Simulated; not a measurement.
Starting structure for a constructed model of the (111) surface of fcc Ag, a pseudomorphic layer of Os in the other hollow (bottom of the slab: a bare face, its two planes held).

```
CELL_PARAMETERS angstrom
      2.93338     0.00000     0.00000
     -1.46669     2.54038     0.00000
      0.00000     0.00000    30.50000
ATOMIC_POSITIONS crystal
  Ag 0.33333 0.66667 0.26289
  Ag 0.66667 0.33333 0.34142
  Ag 0.00000 0.00000 0.41994
  Ag 0.33333 0.66667 0.49847
  Ag 0.66667 0.33333 0.57700
  Ag 0.00000 0.00000 0.65553
  Os 0.66667 0.33333 0.73711
```

The numbers are results of PBE (plane waves to 420 eV, PAW), not measurements.

Set-up: 7 atoms, 14.5 Å thick at the start with caps and adatoms; mesh 15x15x1; 0.1 eV smearing; dipole correction on; 2 atoms held, the rest relaxed; held to the start's symmetry, so lower structures may exist; no spin, no spin-orbit, no U. Held atoms (counted from 1): 1, 2.

Problem. Which atoms move most when this structure relaxes, how far, and what energy is gained?

Solution. the energy falls by 0.086 eV. In PBE it lies 0.01 eV a 1x1 cell over the lowest computed structure of the same composition (a pseudomorphic layer of Os in the host's stacking). Moves over a fifth of the largest (Å, atoms counted from 1):

```json
[
 {"atom": "Os7", "Δx": "0.00", "Δy": "0.00", "Δz": "-0.19"}
]
```

Path of the relaxation:

```tsv
step	E − E_final (eV)	largest force component (eV/Å)
1	0.086	0.733
2	0.036	0.746
3	0.001	0.057
4	0.000	0.010
```
